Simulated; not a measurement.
**A computed series for GaCuSe2: response to strain**

Consider GaCuSe2 in the chalcopyrite structure (space group I-42d, No. 122; a = 5.570 Å, c = 11.075 Å).

Strains are applied to the cell and any free atomic positions relax.

Method: PBEsol, PAW, cutoff 420 eV, scalar-relativistic without spin-orbit coupling.

Notes on the quantities. pressure: mean of the normal stresses, compression positive.

| isotropic strain (%) | pressure (GPa) |
|---|---|
| -3 | 8.1 |
| -2.25 | 5.7 |
| -1.5 | 3.6 |
| -0.75 | ? |
| 0 | 0.0 |

Q: Fit P = P₀ − Bδ + Cδ² with δ = (1 + ε)³ − 1 to the rows shown and predict the withheld row.

A: Least squares on the printed values gives P₀ = 0.0 GPa, B = 68.5 GPa (at held cell shape), C = 276 GPa (largest residual 0.0 GPa); this predicts 1.7 GPa, and the run gives 1.7 GPa, in agreement.

Stability against distortions was not tested. The final runs are not spin-polarised.
